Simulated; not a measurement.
Starting structure for the (100) surface of rock-salt TaC, S on half the C sites of the top plane, c(2x2) (bottom of the slab: a bare face, its two planes held).

```
CELL_PARAMETERS angstrom
      3.16473     3.16473     0.00000
     -3.16473     3.16473     0.00000
      0.00000     0.00000    27.50000
ATOMIC_POSITIONS crystal
  C  0.00000 0.00000 0.29498
  C  0.50000 0.50000 0.29498
  Ta 0.50000 0.00000 0.29498
  Ta 0.00000 0.50000 0.29498
  C  0.50000 0.00000 0.37636
  C  0.00000 0.50000 0.37636
  Ta 0.00000 0.00000 0.37636
  Ta 0.50000 0.50000 0.37636
  C  0.00000 0.00000 0.45773
  C  0.50000 0.50000 0.45773
  Ta 0.50000 0.00000 0.45773
  Ta 0.00000 0.50000 0.45773
  C  0.50000 0.00000 0.53911
  C  0.00000 0.50000 0.53911
  Ta 0.00000 0.00000 0.53911
  Ta 0.50000 0.50000 0.53911
  C  0.00000 0.00000 0.62048
  C  0.50000 0.50000 0.62048
  Ta 0.50000 0.00000 0.62048
  Ta 0.00000 0.50000 0.62048
  S  0.50000 0.00000 0.70502
  C  0.00000 0.50000 0.70502
  Ta 0.00000 0.00000 0.70502
  Ta 0.50000 0.50000 0.70502
```

Computed with PBE (plane waves to 420 eV, PAW).

Model: 24-atom slab, 11.3 Å thick at the start, 9x9x1 mesh, Fermi-Dirac 0.1 eV, dipole correction, 8 atoms held, the rest relaxed; symmetry of the start imposed; no spin, no spin-orbit, no U. Held atoms (counted from 1): 1, 2, 3, 4, 5, 6, 7, 8.

Problem. Which atoms move most when this structure relaxes, how far, and what energy is gained?

Solution. the energy falls by 3.97 eV; 1 S–Ta bonds broke. It is one candidate, not shown to be the stable structure of the face. Moves over a fifth of the largest (Å, atoms counted from 1):

```
atom    Δx    Δy     Δz
----  ----  ----  -----
S21   0.00  0.00   1.01
Ta23  0.00  0.00  -0.24
Ta24  0.00  0.00  -0.24
```

Path of the relaxation:

```csv
step,E − E_final (eV),largest force component (eV/Å)
1,3.968,4.469
2,2.118,4.260
3,1.174,3.016
4,0.568,2.313
6,0.006,0.205
7,0.004,0.193
8,0.000,0.011
9,0.000,0.011
```
